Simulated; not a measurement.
## Effect of uniaxial stress, 2 GPa compression along z on NiBi

The parent structure is NiBi in the NiAs type structure (space group P6_3/mmc, No. 194; a = 4.1087 Å, c = 5.1643 Å; not spin-polarised; a cell from a computed database, its experimental status unchecked; relaxed with 0.1 eV smearing). Axes: x lies along a and z along c of the hexagonal cell.

One thing is altered: uniaxial stress, 2 GPa compression along z; all other stress components relax to zero.

All numbers come from PBEsol, without spin-orbit coupling. Γ-centred 16×16×11 mesh, Fermi–Dirac width 0.1 eV.

| quantity | base | changed | shift |
|---|---|---|---|
| volume per atom | 18.88 Å³ | 18.77 Å³ | -0.103 Å³ |
| shortest interatomic distance | 2.582 Å | 2.534 Å | -0.048 Å |
| energy relative to the base (free energy F) | 0 meV/atom | +2.2 meV/atom | +2.2 meV/atom |
| band gap | zero | zero | – |
| strain response (xx, yy, zz) | – | (+0.67, +0.67, −1.87) % | – |
| secant Young's modulus along z | – | 110 GPa | – |
| mean lateral Poisson ratio | – | 0.36 | – |

Cost of the whole job for the changed cell (relaxation, final SCF and bands): about 3 core-minutes (a rough figure).

Stability under load was not tested beyond the relaxation. Starting moments died away, wholly or in part, for the base; another magnetic solution may exist. All final runs are without spin polarisation.
